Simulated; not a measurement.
Take TiB$_{2}$ (space group P6/mmm, No. 191; a = 3.025 Å, c = 3.224 Å) as the base.

The other end (x = 1) is HfB2 (space group P6/mmm, No. 191): 9.88 Å³/atom, gap zero.

The values are results of an electronic-structure code, r2SCAN, PAW, cutoff 500 eV, without spin-orbit coupling, earlier PAW set, not measurements.

Before the change:

- Shortest interatomic distance: 3.300 bohr

Now apply this change: a fraction x = 0.25 of the Ti sites is given to Hf, ordered in a cell of 12 atoms (starting symmetry Immm) and fully relaxed.

Starting cell:

```yaml
crystal:
  lattice:
    - [-3.06481, 0.00000, 0.00000]
    - [0.00000, -5.30840, 0.00000]
    - [1.53240, 2.65420, 6.53277]
  atoms:
    - { symbol: Hf, position: [0.00000, 0.00000, 0.00000] }
    - { symbol: Ti, position: [0.50000, 0.50000, 0.00000] }
    - { symbol: Ti, position: [0.75000, 0.75000, 0.50000] }
    - { symbol: Ti, position: [0.25000, 0.25000, 0.50000] }
    - { symbol: B, position: [0.12500, 0.79167, 0.25000] }
    - { symbol: B, position: [0.62500, 0.29167, 0.25000] }
    - { symbol: B, position: [0.87500, 0.54167, 0.75000] }
    - { symbol: B, position: [0.37500, 0.04167, 0.75000] }
    - { symbol: B, position: [0.62500, 0.95833, 0.25000] }
    - { symbol: B, position: [0.12500, 0.45833, 0.25000] }
    - { symbol: B, position: [0.37500, 0.70833, 0.75000] }
    - { symbol: B, position: [0.87500, 0.20833, 0.75000] }
```

### Question
What happens to the mixing energy and shortest interatomic distance?

### Answer
The mixing energy comes out as +0.02 eV/atom (to 0.01 eV only: unlike meshes or grids); the shortest interatomic distance shrinks by 0.015 bohr (3.300 bohr → 3.285 bohr).

These are small ordered cells, not random alloys; other orderings at the same x differ. Whether these cells are dynamically stable was not tested. All final runs are without spin polarisation.
